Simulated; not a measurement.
Worked example: self-consistent single point of NiPtF6 (R3, 8 atoms in the cell) in the unnamed code.

Method of the run: PBEsol, default PAW files made with PBE (plane waves; the unnamed code).

```xyz
8
Lattice="2.4633 1.4222 4.5644 -2.4633 1.4222 4.5644 0.0000 -2.8444 4.5644" Properties=species:S:1:pos:R:3 pbc="T T T"
Ni     0.0000     0.0000     0.0500
Pt     0.0000     0.0000     6.8466
F      1.6043    -0.0423     7.9858
F     -1.6043     0.0423     5.7074
F     -0.7655     1.4105     7.9858
F      0.7655    -1.4105     5.7074
F     -0.8388    -1.3682     7.9858
F      0.8388     1.3682     5.7074
```
Moments meant for the start (each program seeds them in its own way; μB, in the order of the atoms Ni Pt F F F F F F): 2.0 0.0 0.0 0.0 0.0 0.0 0.0 0.0.

Reference input (self-consistent single point, DFT, PBEsol, plane waves, default PAW files made with PBE): basis.ecutwfc = 420 eV; kpoints.mp_grid.grid = 5 5 5; hamiltonian.xc = pbesol; hamiltonian.pseudopotentials = {kind: paw} (the program's default PAW files); magnetization.spin_polarized = true; scf.occupations.method = fermi_dirac; scf.occupations.width = 0.02 eV. This run's input differs from it in these lines:

```diff
@@ -28,3 +28,3 @@
     method: fermi_dirac
-    width: 0.02 eV
+    width: 0.2 eV
 output:
```

Log, with long lists cut:

```
SCF iter   1: F=—  HF=-22995.935680 eV  |F-HF|=—  |Δ(HF+E_count)|=         —  Δρ=2.65e-1 (↑1.01e-1 ↓2.65e-1)  dr2=1.00e2  dr2_m=7.80e0  M=0.037 μB ∫|m|=0.107 μB  β_m=0.30  ethr=3.10e-3  ⟨swp⟩=5.5  Hψ=9072  notcnv=0  defer=75
Mixer restart at iter 1: flushing history
all-band conjugate gradients solve this SCF's bands
preconditioner: auto → Kerker (q_TF=auto, 2.636 Å⁻¹)
   [... lines left out ...]
SCF iter  13: F=—  HF=-22986.478836 eV  |F-HF|=—  |Δ(HF+E_count)|=   6.22e-7  Δρ=7.83e-6 (↑7.83e-6 ↓6.65e-6)  dr2=1.69e-7  dr2_m=4.43e-9  M=1.985 μB ∫|m|=2.069 μB  β_m=0.89  ethr=1.40e-9  ⟨swp⟩=2.0  Hψ=3314  notcnv=0  defer=140
SCF iter  14: F=-22986.478836 eV  HF=-22986.478836 eV  |F-HF|=3.47e-8  |Δ(HF+E_count)|=   6.56e-8  Δρ=6.62e-6 (↑2.29e-6 ↓6.62e-6)  dr2=7.19e-8  dr2_m=6.27e-9  M=1.985 μB ∫|m|=2.069 μB  ethr=1.28e-10  ⟨swp⟩=10.5  Hψ=10728  notcnv=0
SCF 1 converged in 14 iterations: F = -22986.478836 eV  dr2 = 7.19e-8
Magnetization: 1.9848 μB (39.9924 up, 38.0076 down)
Absolute magnetization: 2.0710 μB (∫|ρ↑−ρ↓|, with the PAW one-centre terms)
Spin contamination: 0.0279 ħ² per cell (⟨S²⟩ above its minimum at these occupations)
Per-site moments (μB) at R_I (Å): [(1.578555438843967, 0.8079743354446521), (0.03000104562352359, 0.8118377093953614), (0.046991533613909106, 0.8118377093953615), (0.052781224730482, 0.8079743354446522), (0.04699153361390915, 0.8118377093953615), [...]
Free energy (F): -22986.478836 eV
Internal energy: -22986.322172 eV  (E = F + TS)
E sigma→0 (E₀):  -22986.400504 eV
Entropy (-TS):   -0.156664 eV (-19.583 meV/atom)
Fermi energy:    6.513220 eV
--- Forces (eV/Å), atoms counted from 1 ---
  atom   1  Ni    -0.00000000    -0.00000000    -0.56536526
   [... lines left out ...]
  atom   8  F     -0.01149632    -0.15477075     0.07717249
--- Stress (GPa, compression-positive) ---
       -2.441150       0.000022      -0.000000
       -0.000022      -2.441150      -0.000000
       -0.000000      -0.000000      -2.558366
  P = ⅓ Tr σ = -2.4802 GPa (-24.802 kbar)
  The stress holds the Pulay correction. Without it, at fixed plane waves, as pw.x and ABINIT print it: P = -3.3448 GPa
```

The run converged in 14 iterations. Against the reference run the free energy drops by 4.3 meV/atom, the pressure goes from -2.76 to -2.48 GPa, the largest force hardly changes (0.566 to 0.565 eV/Å) and the size of the net moment stays at 0.25 μB/atom.

The starting cell comes from a database of computed structures (which also holds hypothetical and non-ambient phases and stackings), without a prior relaxation at this level. Its lattice was rescaled by up to half a per cent. One atom was moved a little off its site on purpose. With one magnetic atom in the cell only a parallel order is possible. The unnamed code's pressure includes its estimate of the finite-basis (Pulay) stress. Without the estimate this run gives -3.34 GPa.

Cost on one core of a shared machine: roughly 40 s.

Keys are those of the unnamed code.
